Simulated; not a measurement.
A structure of Be 2H with hex-I1-pair stacking, 12 layers off equilibrium:

```xyz
12
Lattice="2.2645 0.0000 0.0000 -1.1323 1.9611 0.0000 0.0000 0.0000 21.3746" Properties=species:S:1:pos:R:3 pbc="T T T"
Be     0.0000     0.0000     0.0000
Be     0.0000     1.3074     1.7812
Be     0.0000     0.0000     3.5624
Be     0.0000     1.3074     5.3437
Be     0.0000     0.0000     7.1249
Be     0.0000     1.3074     8.9061
Be     0.0000     0.0000    10.6873
Be     0.0000     2.6149    12.4685
Be     0.0000     0.0000    14.2498
Be     0.0000     2.6149    16.0310
Be     0.0000     0.0000    17.8122
Be     0.0000     2.6149    19.5934
```

These are PBE (plane waves to 420 eV, PAW) values and carry that method's errors. Scalar-relativistic, without spin–orbit coupling. Its k-point mesh 27×27×4, Fermi–Dirac width 0.1 eV.

Problem. What forces act on the atoms (eV/Å, in the order given), and what is the pressure?

Solution. 
```json
[
 {"atom": "Be1", "Fx": "0.000", "Fy": "0.000", "Fz": "0.000"},
 {"atom": "Be2", "Fx": "0.000", "Fy": "0.000", "Fz": "0.116"},
 {"atom": "Be3", "Fx": "0.000", "Fy": "0.000", "Fz": "-0.012"},
 {"atom": "Be4", "Fx": "0.000", "Fy": "0.000", "Fz": "0.000"},
 {"atom": "Be5", "Fx": "0.000", "Fy": "0.000", "Fz": "0.012"},
 {"atom": "Be6", "Fx": "0.000", "Fy": "0.000", "Fz": "-0.116"},
 {"atom": "Be7", "Fx": "0.000", "Fy": "0.000", "Fz": "0.000"},
 {"atom": "Be8", "Fx": "0.000", "Fy": "0.000", "Fz": "0.116"},
 {"atom": "Be9", "Fx": "0.000", "Fy": "0.000", "Fz": "-0.012"},
 {"atom": "Be10", "Fx": "0.000", "Fy": "0.000", "Fz": "0.000"},
 {"atom": "Be11", "Fx": "0.000", "Fy": "0.000", "Fz": "0.012"},
 {"atom": "Be12", "Fx": "0.000", "Fy": "0.000", "Fz": "-0.116"}
]
```

Pressure: -0.04 GPa.
